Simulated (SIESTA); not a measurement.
Input and output of a relaxation of cell and atoms for LiLaO3 (Pm-3m, 5 atoms in the cell) (SIESTA).

Method of the run: GGA PBEsol, numerical atomic orbitals DZP, PseudoDojo PBEsol standard norm-conserving potentials (rewritten from UPF to PSML) run with SIESTA.

```yaml
crystal:
  lattice:
    - [3.82263, 0.00000, 0.00000]
    - [0.00000, 3.82263, 0.00000]
    - [0.00000, 0.00000, 3.82263]
  atoms:
    - { symbol: Li, position: [0.50000, 0.50000, 0.50000] }
    - { symbol: La, position: [0.00000, 0.00000, 0.00000] }
    - { symbol: O, position: [0.50000, 0.50000, 0.00000] }
    - { symbol: O, position: [0.00000, 0.50000, 0.50000] }
    - { symbol: O, position: [0.50000, 0.00000, 0.50000] }
```

Reference input (self-consistent single point, DFT, GGA PBEsol, numerical atomic orbitals DZP, PseudoDojo PBEsol standard norm-conserving potentials (rewritten from UPF to PSML)): XC.functional = GGA; XC.authors = PBEsol; potentials = PseudoDojo PBEsol standard; PAO.BasisSize = DZP; PAO.EnergyShift = 0.01 Ry; MeshCutoff = 400 Ry; kgrid.MonkhorstPack = 6 6 6; OccupationFunction = FD; ElectronicTemperature = 100 meV; PAO.Polarization.NonPerturbative = true; MaxSCFIterations = 150; SCF.Mixer.Method = Pulay. This run's input differs from it in these lines:

```diff
@@ -46,2 +46,7 @@
 Diag.ParallelOverK           true
+MD.TypeOfRun                 CG
+MD.Steps                     40
+MD.MaxForceTol               0.02 eV/Ang
+MD.VariableCell              true
+MD.MaxStressTol              0.05 GPa
 WriteForces                  true
```

Log, with long lists cut:

```
        iscf     Eharris(eV)        E_KS(eV)     FreeEng(eV)     dDmax    Ef(eV) dHmax(eV)
   scf:    1    -2485.211294    -2494.932763    -2495.141532  1.715393-10.000454  5.593132
   scf:    2    -2497.797181    -2496.609073    -2496.815337  0.107847 -9.199490  2.808103
   scf:    3    -2497.082565    -2496.927776    -2497.124195  0.080854 -8.813965  0.757466
   scf:    4    -2496.967620    -2496.954333    -2497.152690  0.036714 -8.927074  0.160534
   scf:    5    -2496.946311    -2496.954284    -2497.151187  0.011432 -8.833787  0.209321
   [... 2 lines left out ...]
   scf:    8    -2496.956570    -2496.956585    -2497.155271  0.000370 -8.882437  0.001500
   scf:    9    -2496.956572    -2496.956579    -2497.155270  0.000094 -8.883193  0.004083
   scf:   10    -2496.956581    -2496.956580    -2497.155272  0.000114 -8.882180  0.000158
   scf:   11    -2496.956580    -2496.956580    -2497.155272  0.000007 -8.882153  0.000061
SCF Convergence by DM+H criterion
max |DM_out - DM_in|         :     0.0000068410
max |H_out - H_in|      (eV) :     0.0000605959
SCF cycle converged after 11 iterations

Using DM_out to compute the final energy and forces

siesta: E_KS(eV) =            -2496.9566

siesta: E_KS - E_eggbox =     -2496.9566

siesta: Atomic forces (eV/Ang):
     1   -0.000000   -0.000000   -0.000000
     2    0.000000    0.000000   -0.000000
     3    0.000000    0.000000    0.000000
     4   -0.000000    0.000000    0.000000
     5    0.000000    0.000000    0.000000
   Tot    0.000000    0.000000    0.000000
   Max    0.000000
   Res    0.000000    sqrt( Sum f_i^2 / 3N )
   Max    0.000000    constrained

Stress tensor Voigt[x,y,z,yz,xz,xy] (kbar):       74.78       74.78       74.78        0.00        0.00        0.00
   [... lines left out ...]
siesta: Pressure (static):        -74.78140086  kBar
siesta: Pressure (total):        -74.78140086  kBar
No target stress found, assuming hydrostatic MD.TargetPressure.
Target stress (kBar)
outcell: Cell volume (Ang**3)        :     52.6664
        iscf     Eharris(eV)        E_KS(eV)     FreeEng(eV)     dDmax    Ef(eV) dHmax(eV)
siesta: Pressure (static):         -0.01837686  kBar
siesta: Pressure (total):         -0.01837686  kBar
outcell: Cell volume (Ang**3)        :     52.6664
siesta: FreeEng =     -2497.233018
   [... lines left out ...]
siesta:     0.000012   -0.000000   -0.000000
siesta:    -0.000000    0.000011   -0.000000
siesta:    -0.000000   -0.000000    0.000011

siesta: Cell volume =         52.666394 Ang**3

siesta: Pressure (static):
siesta:                Solid            Molecule  Units
siesta:          -0.00000012         -0.00000012  Ry/Bohr**3
siesta:          -0.00001147         -0.00001146  eV/Ang**3
siesta:          -0.01837686         -0.01836391  kBar
```

The run converged. 

Summary of the result:
| Item | Value |
|---|---|
| Free energy E − TS | -2497.2330 eV |
| Fermi level (on the code's own zero) | -9.15 eV |
| Pressure | 0.00 GPa |
| Final cell | a = b = c = 3.7484 Å, α = β = γ = 90.00° |
| Final volume per atom | 10.53 Å³ |
| Relaxation steps | 8 |

The starting cell comes from a database of computed structures (which also holds hypothetical and non-ambient phases and stackings), without a prior relaxation at this level. This cubic perovskite is best read as hypothetical: Li⁺ and La³⁺ give fewer electrons than three O²⁻ need, which leaves holes in the O 2p bands. The run had no spin polarisation, so a magnetic state was not tried, and symmetry kept the atoms in place, so zero forces don't show that the cubic structure is stable. Values carry the incompleteness of an atom-centred basis.

Cost on one core of a shared machine: roughly 6 min.
